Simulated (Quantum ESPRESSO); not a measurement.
Quantum ESPRESSO run on Be (P-3m1, 2 atoms in the cell): self-consistent single point.

Computed with PBE, PSlibrary PAW (PBE) pseudopotentials (plane waves; Quantum ESPRESSO).

The change in words: lattice scaled by 0.98; K_POINTS: automatic 16 16 9 0 0 0 → automatic 10 10 6 0 0 0. Reference geometry:
```xyz
2
Lattice="1.1393 -1.9733 0.0000 1.1393 1.9733 0.0000 0.0000 0.0000 3.5621" Properties=species:S:1:pos:R:3 pbc="T T T"
Be     1.1393     0.6578     0.9405
Be     1.1393    -0.6578     2.6716
```

Reference input (self-consistent single point, DFT, PBE, plane waves, PSlibrary PAW (PBE) pseudopotentials): ecutwfc = 40 Ry; ecutrho = 240 Ry; occupations = smearing; smearing = fermi-dirac; degauss = 0.0073499 Ry; potentials = {Be: Be.pbe-n-kjpaw_psl.1.0.0.UPF}; K_POINTS = automatic 16 16 9 0 0 0; conv_thr = 1e-10 Ry; mixing_beta = 0.4. This run's input differs from it in these lines:

```diff
@@ -25,10 +25,10 @@
 ATOMIC_POSITIONS {angstrom}
-Be    1.1392749469    0.6577606973    0.9405261977
-Be    1.1392749469   -0.6577606973    2.6715750000
+Be    1.1164895941    0.6446055677    0.9217156737
+Be    1.1164895941   -0.6446055677    2.6181435000
 K_POINTS {automatic}
-16 16 9  0 0 0
+10 10 6  0 0 0
 CELL_PARAMETERS {angstrom}
-   1.1392749469    -1.9732820919     0.0000000000
-   1.1392749469     1.9732820919     0.0000000000
-   0.0000000000     0.0000000000     3.5621000000
+   1.1164895941    -1.9338167031     0.0000000000
+   1.1164895941     1.9338167031     0.0000000000
+   0.0000000000     0.0000000000     3.4908580000
```

Log, with long lists cut:

```
     Self-consistent Calculation

     iteration #  1     ecut=    40.00 Ry     beta= 0.40

     Threshold (ethr) on eigenvalues was too large:
     Diagonalizing with lowered threshold

     total energy              =     -13.63424078 Ry
     estimated scf accuracy    <       0.00354514 Ry

     iteration #  2     ecut=    40.00 Ry     beta= 0.40

     total energy              =     -13.63453925 Ry
     estimated scf accuracy    <       0.00077411 Ry

     iteration #  3     ecut=    40.00 Ry     beta= 0.40

     total energy              =     -13.63464644 Ry
     estimated scf accuracy    <       0.00008459 Ry

   [... 4 blocks of this kind left out ...]

     iteration #  8     ecut=    40.00 Ry     beta= 0.40

     total energy              =     -13.63467524 Ry
     estimated scf accuracy    <          5.2E-09 Ry

     iteration #  9     ecut=    40.00 Ry     beta= 0.40
     End of self-consistent calculation

     the Fermi energy is     8.5213 ev

!    total energy              =     -13.63467524 Ry
     estimated scf accuracy    <          8.8E-11 Ry
     smearing contrib. (-TS)   =      -0.00055271 Ry
     internal energy E=F+TS    =     -13.63412253 Ry

     convergence has been achieved in   9 iterations

     Forces acting on atoms (cartesian axes, Ry/au):

     atom    1 type  1   force =     0.00000000    0.00000000   -0.01737208
     atom    2 type  1   force =     0.00000000    0.00000000    0.01737208

     Total force =     0.024568     Total SCF correction =     0.000002

          total   stress  (Ry/bohr**3)                   (kbar)     P=       65.78
   0.00048244   0.00000000   0.00000000           70.97        0.00        0.00
   0.00000000   0.00048244   0.00000000            0.00       70.97        0.00
   0.00000000   0.00000000   0.00037653            0.00        0.00       55.39

   JOB DONE.
```

The run converged in 9 iterations. Against the reference run the free energy goes up by 20.8 meV/atom, the pressure goes from -1.62 to 6.58 GPa and the largest force goes from 0.390 to 0.447 eV/Å. These differences mix the compression with the error of the coarser k-mesh. The energy rises by far more than the work of compression at these pressures, so it isn't a measure of the strain energy.

The starting cell has typed, rounded lattice constants, without a prior relaxation at this level. Its lattice was rescaled by up to half a per cent. One atom was moved a little off its site on purpose. For this run, on top of that: lattice scaled by 0.98. With a pressure of about 7 GPa the cell is away from its equilibrium volume at this level.
